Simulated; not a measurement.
Li on the (111) surface of silicon (2x1 π-bonded chains, buckling started the other way; a constructed slab, bottom: 2 H on 2 bottom sites), one in a cell of 52 Å², energies for each. Energies are against an atom of bcc Li, without zero-point or thermal terms; each row is named by its start (#2, #3: further inequivalent places of a kind).

Computed with PBE (plane waves to 420 eV, PAW).

Set-up: 37 atoms, 12.2 Å thick at the start with caps and adatoms under the adsorbate (thin: gaps and levels are the slab's own); mesh 3x3x1; 0.01 eV smearing; dipole correction on; 20 atoms held, the rest relaxed; each run with such symmetry as its start has; spin-polarised, no spin-orbit, no U, no dispersion correction.

A negative adsorption energy means that the adsorbate is more stable on the surface than in its reference. Starts that drift may end in the same place. Heights count from the host atoms within 0.3 Å of the top one. Moments of ungapped slabs depend on the mesh.

```
starting site                              E_ads (eV)  height (Å)  nearest host atom (Å)  bonded to  change of the vacuum step (eV)  lateral drift (Å)  moment (μB)
-----------------------------------------  ----------  ----------  ---------------------  ---------  ------------------------------  -----------------  -----------
top Si                                          -0.46        1.66                Si 2.54       2 Si                           -1.92                1.3          0.3
top Si #2                                       -0.42        1.63                Si 2.54       2 Si                           -1.88                1.5          0.3
over Si at depth 1.3 Å                          -0.43        0.73                Si 2.57       2 Si                           -0.94                1.8          0.3
over Si at depth 1.3 Å #2                       -0.47        0.37                Si 2.62       5 Si                           -0.78                2.2          0.3
hollow Si-Si-Si-Si over Si at depth 7.5 Å       -0.47        0.38                Si 2.61       5 Si                           -0.79                1.1          0.3
hollow Si over Si at depth 4.2 Å                -0.46        1.67                Si 2.55       2 Si                           -1.93                0.2          0.3
bridge Si-Si (span 5.9 Å)                       -0.43        0.74                Si 2.57       2 Si                           -0.95                1.5          0.3
```
